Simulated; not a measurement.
# (AlAs)16/(InAs)4 zinc blende (110) superlattice on InP

A (110) superlattice of 16 layers of AlAs and 4 of InAs (both in the zinc blende type), in-plane lattice that of InP; the cell holds Al16As20In4.

Computed with PBE (plane waves to 420 eV, PAW). Spin–orbit coupling is left out; PBE gaps are too small against experiment. Its k-point mesh 7×5×1, Fermi–Dirac width 0.01 eV.

| Property | Value |
|---|---|
| period | 40.70 Å |
| in-plane lattice vector | 4.215 Å |
| strain of bulk AlAs held on this lattice, in plane and along the normal | +4.05 and +3.97 %, then -1.87 % |
| strain of bulk InAs held on this lattice, in plane and along the normal | -3.66 and -3.74 %, then +2.90 % |
| PBE gap of the superlattice over the mesh and listed points off it | 0.44 eV |
| band offsets | not given, since the middle of a layer isn't like its bulk (the averaged potential bends, or planes rumple or pair) |

```yaml
crystal:
  lattice:
    - [4.21475, 0.00000, 0.00000]
    - [0.00000, 5.95575, 0.00000]
    - [0.00000, 0.00000, 40.70320]
  atoms:
    - { symbol: Al, position: [0.00000, 0.00388, 0.99939] }
    - { symbol: As, position: [0.50000, 0.23758, 0.00019] }
    - { symbol: Al, position: [0.50000, 0.49979, 0.04789] }
    - { symbol: As, position: [0.00000, 0.74090, 0.04746] }
    - { symbol: Al, position: [0.00000, 0.99865, 0.09626] }
    - { symbol: As, position: [0.50000, 0.24178, 0.09653] }
    - { symbol: Al, position: [0.50000, 0.49860, 0.14526] }
    - { symbol: As, position: [0.00000, 0.74205, 0.14511] }
    - { symbol: Al, position: [0.00000, 0.99879, 0.19392] }
    - { symbol: As, position: [0.50000, 0.24215, 0.19403] }
    - { symbol: Al, position: [0.50000, 0.49895, 0.24279] }
    - { symbol: As, position: [0.00000, 0.74236, 0.24275] }
    - { symbol: Al, position: [0.00000, 0.99906, 0.29154] }
    - { symbol: As, position: [0.50000, 0.24247, 0.29159] }
    - { symbol: Al, position: [0.50000, 0.49913, 0.34037] }
    - { symbol: As, position: [0.00000, 0.74254, 0.34035] }
    - { symbol: Al, position: [0.00000, 0.99913, 0.38914] }
    - { symbol: As, position: [0.50000, 0.24254, 0.38917] }
    - { symbol: Al, position: [0.50000, 0.49906, 0.43797] }
    - { symbol: As, position: [0.00000, 0.74247, 0.43793] }
    - { symbol: Al, position: [0.00000, 0.99895, 0.48672] }
    - { symbol: As, position: [0.50000, 0.24236, 0.48677] }
    - { symbol: Al, position: [0.50000, 0.49879, 0.53559] }
    - { symbol: As, position: [0.00000, 0.74215, 0.53548] }
    - { symbol: Al, position: [0.00000, 0.99860, 0.58425] }
    - { symbol: As, position: [0.50000, 0.24205, 0.58440] }
    - { symbol: Al, position: [0.50000, 0.49865, 0.63325] }
    - { symbol: As, position: [0.00000, 0.74178, 0.63298] }
    - { symbol: Al, position: [0.00000, 0.99979, 0.68162] }
    - { symbol: As, position: [0.50000, 0.24090, 0.68205] }
    - { symbol: Al, position: [0.50000, 0.50388, 0.73013] }
    - { symbol: As, position: [0.00000, 0.73758, 0.72932] }
    - { symbol: In, position: [0.00000, 0.00806, 0.78179] }
    - { symbol: As, position: [0.50000, 0.27600, 0.78102] }
    - { symbol: In, position: [0.50000, 0.51192, 0.83663] }
    - { symbol: As, position: [0.00000, 0.77532, 0.83752] }
    - { symbol: In, position: [0.00000, 0.01192, 0.89288] }
    - { symbol: As, position: [0.50000, 0.27532, 0.89199] }
    - { symbol: In, position: [0.50000, 0.50806, 0.94772] }
    - { symbol: As, position: [0.00000, 0.77600, 0.94849] }
```
